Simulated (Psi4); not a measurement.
Psi4 1.11, HF/def2-svp: In(Cl)(Me)2(OH2) (O.[CH3][In]([CH3])[Cl]), 13 atoms. The geometry is a generated start, not checked to be a minimum at this level.

```yaml
task: energy
method: scf
basis: def2-svp
memory: 3 GB
maxiter: 100
keys_of_the_molecule_block: symmetry c1
scf_type: df (default)
diis_max_vecs: 10 (default)
e_convergence: 1e-06 (default)
d_convergence: 1e-06 (default)
effective_core_potentials: those of the basis set, past Kr
basis_functions: 126
```

```xyz
13

In     0.4256     0.0304    -0.2899
Cl     1.0249     2.2671    -0.8017
C      1.7699    -0.7904     1.2880
H      2.0313     0.0238     1.9596
H      2.6744    -1.1919     0.8369
H      1.2537    -1.5730     1.8361
C     -1.0897    -0.7370    -1.7419
H     -1.6008     0.1076    -2.1960
H     -1.8042    -1.3679    -1.2194
H     -0.6019    -1.3168    -2.5213
O     -1.2562     1.1911     1.1314
H     -2.0862     1.3514     0.6699
H     -0.7407     2.0054     1.0482
```

With the defaults (damping_percentage = 0, diis = true, scf_initial_accelerator = adiis, guess = auto, which took SAD, diis_start = 1, soscf = false, soscf_start_convergence = 0.01) it converges in 8 SCF iterations. One run each on 2 threads, with these changes:
- guess = gwh
- guess = sapgau
- diis_start = 4
- guess = sadno
- damping_percentage = 60
- damping_percentage = 60, diis = false, scf_initial_accelerator = none
- soscf = true, soscf_start_convergence = 0.001
- scf_initial_accelerator = none
- guess = sap

**Question.** Which runs fail or end elsewhere than the default run?

**Answer.** No convergence: damping_percentage = 60 (the run ends without SCF convergence in 100 iterations). The rest reach the solution of the defaults.

| setting | SCF iterations | JK calls | end |
|---|---|---|---|
| soscf = true, soscf_start_convergence = 0.001 | 6 | 17 | same solution |
| the defaults | 8 | 9 | same solution |
| scf_initial_accelerator = none | 8 | 9 | same solution |
| guess = sadno | 9 | 9 | same solution |
| guess = gwh | 9 | 9 | same solution |
| diis_start = 4 | 9 | 10 | same solution |
| guess = sap | 12 | 12 | same solution |
| guess = sapgau | 13 | 13 | same solution |
| damping_percentage = 60, diis = false, scf_initial_accelerator = none | 31 | 32 | same solution |
| damping_percentage = 60 | 100 | 101 | no convergence |

An SOSCF iteration holds several JK calls; a Hückel guess adds calls on atoms.
